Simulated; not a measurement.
Input and output of a self-consistent single point for ZrO2 (Fm-3m, 3 atoms in the cell) (unnamed code).

Level of theory: PBE with spin-orbit coupling, PAW files (plane waves; the unnamed code).

```
ZrO2
1.0
    0.00000     2.57478     2.57478
    2.57478     0.00000     2.57478
    2.57478     2.57478     0.00000
Zr O
1 2
Cartesian
  0.00000   0.00000   0.00000
  1.28739   1.28739   1.28739
  3.86216   3.86216   3.86216
```

Reference input (self-consistent single point, DFT, PBE, plane waves, PAW files): basis.ecutwfc = 420 eV; kpoints.mp_grid.grid = 6 6 6; hamiltonian.xc = pbe; hamiltonian.pseudopotentials = {kind: paw} (an earlier, softer set of the program's PAW files); scf.occupations.method = fermi_dirac; scf.occupations.width = 0.05 eV. This run's input differs from it in these lines:

Unnamed-code input:
```diff
@@ -19,3 +19,6 @@
     paw: { folder: ./paw }
-    kind: paw
+    kind: paw_fr
+magnetization:
+  noncollinear: true
+  spin_orbit: true
 scf:
```

Output, abridged:

```
SCF iter   1: F=—  HF=-5324.756978 eV  |F-HF|=—  |Δ(HF+E_count)|=         —  Δρ=5.55e-2  dr2=1.04e0  dr2_m=0.00e0 (ungated)  ethr=3.10e-3  |M|=0.00e0 ∫|m|=0.00e0 μB  |m|>n=0.0e0 m-floor=0.0e0 τ_xc=0.0e0  β_m=0.30  ⟨swp⟩=6.3  Hψ=1223  notcnv=0
all-band conjugate gradients solve this SCF's bands
preconditioner: auto → none
   [... lines left out ...]
SCF iter   6: F=—  HF=-5324.702359 eV  |F-HF|=—  |Δ(HF+E_count)|=   9.27e-6  Δρ=8.05e-5  dr2=6.09e-7  dr2_m=0.00e0 (ungated)  ethr=9.43e-8  |M|=0.00e0 ∫|m|=0.00e0 μB  |m|>n=0.0e0 m-floor=0.0e0 τ_xc=0.0e0  β_m=0.85  ⟨swp⟩=2.6  Hψ=443  notcnv=0  defer=58
SCF iter   7: F=-5324.702360 eV  HF=-5324.702360 eV  |F-HF|=7.41e-9  |Δ(HF+E_count)|=   1.50e-6  Δρ=3.56e-6  dr2=2.52e-9  dr2_m=0.00e0 (ungated)  ethr=4.17e-10  |M|=0.00e0 ∫|m|=0.00e0 μB  |m|>n=0.0e0 m-floor=0.0e0 τ_xc=0.0e0  ⟨swp⟩=9.4  Hψ=1264  notcnv=0
SCF 1 converged in 7 iterations: F = -5324.702360 eV  dr2 = 2.52e-9
Magnetization: |M| = 0.0000 μB,  M = (+0.0000, +0.0000, +0.0000) μB
Absolute magnetization: 0.0000 μB (∫|m|)
  site 0: m = (+0.0000, +0.0000, +0.0000) μB, |m| = 0.0000 μB  (R = 0.92 Å)
  site 1: m = (+0.0000, +0.0000, +0.0000) μB, |m| = 0.0000 μB  (R = 0.92 Å)
  site 2: m = (+0.0000, +0.0000, +0.0000) μB, |m| = 0.0000 μB  (R = 0.92 Å)
Free energy (F): -5324.702360 eV
Internal energy: -5324.702360 eV  (E = F + TS)
E sigma→0 (E₀):  -5324.702360 eV
Fermi energy:    13.191441 eV
--- Forces (eV/Å), atoms counted from 1 ---
  atom   1  Zr    -0.00000000    -0.00000000    -0.00000000
   [... zero for the other atoms too ...]
--- Stress (GPa, compression-positive) ---
       -4.456104      -0.000000       0.000000
       -0.000000      -4.456104       0.000000
       -0.000000      -0.000000      -4.456104
  P = ⅓ Tr σ = -4.4561 GPa (-44.561 kbar)
  The stress holds the Pulay correction. Without it, at fixed plane waves, as pw.x and ABINIT print it: P = -4.8572 GPa
```

The run converged in 7 iterations. Against the reference run the pressure moves little (-4.45 to -4.46 GPa) and the gap on the mesh moves little (3.266 to 3.268 eV).

The starting cell has typed, rounded lattice constants, without a prior relaxation at this level. Its lattice was rescaled by a random factor within 2.5 % of one. With a pressure of about -4 GPa the cell is away from its equilibrium volume at this level. The unnamed code's pressure includes its estimate of the finite-basis (Pulay) stress.
